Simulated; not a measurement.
## How far PBE and r2SCAN part for C, uniaxial stress, 3 GPa tension along z

Base system: C in the diamond structure (space group Fd-3m, No. 227; a = 3.572 Å). Axes: x, y, z lie along the cube axes.

(Cell as relaxed with PBE.)

Levels (PAW, earlier PAW set): PBE (420 eV, no SOC); r2SCAN (500 eV, scalar-relativistic without spin-orbit coupling).

Each level relaxes its own structure.

```tsv
base	PBE	r2SCAN
volume per atom	5.70 Å³	5.64 Å³
lattice parameter a	357.2 pm	356.0 pm
band gap	4.13 eV	4.36 eV
```

Now apply this change: uniaxial stress, 3 GPa tension along z, with the cell and atoms free to relax against it.

```json
[
 {"quantity": "valley order (the lowest conduction-band minima on the path, energy above the VBM, named in the base's zone)", "PBE": "a point along [100], about 1.3 Å⁻¹ from Γ 4.08 eV; a point along [001], about 1.2 Å⁻¹ from Γ 4.16 eV", "r2SCAN": "[?]"},
 {"quantity": "secant Young's modulus along z", "PBE": "1000 GPa", "r2SCAN": "[?]"},
 {"quantity": "smallest direct gap", "PBE": "5.54 eV", "r2SCAN": "[?]"},
 {"quantity": "shortest interatomic distance", "PBE": "154.8 pm", "r2SCAN": "[?]"}
]
```

Task: Given the PBE results, estimate those of r2SCAN.

Result: 
- valley order (the lowest conduction-band minima on the path, energy above the VBM, named in the base's zone), r2SCAN: a point along [100], about 1.3 Å⁻¹ from Γ 4.32 eV; a point along [001], about 1.3 Å⁻¹ from Γ 4.39 eV
- secant Young's modulus along z, r2SCAN: 1100 GPa
- smallest direct gap, r2SCAN: 5.86 eV
- shortest interatomic distance, r2SCAN: 154.3 pm

Both order the valleys alike; PBE's secant Young's modulus along z lies about 60 GPa below r2SCAN's (the moduli above are rounded to the nearest 100 GPa, which exaggerates the gap); PBE's smallest direct gap lies 0.313 eV below r2SCAN's; PBE's shortest interatomic distance lies 0.5 pm above r2SCAN's (0.3 %). Valley positions are read off sampled k-points, so 1.2 and 1.3 Å⁻¹ are not a meaningful difference. Neither level is exact; r2SCAN is the comparison here, not a measurement.

Load acts through the strain it causes; cell and atoms are relaxed under it. Stability under load was not tested beyond the relaxation.
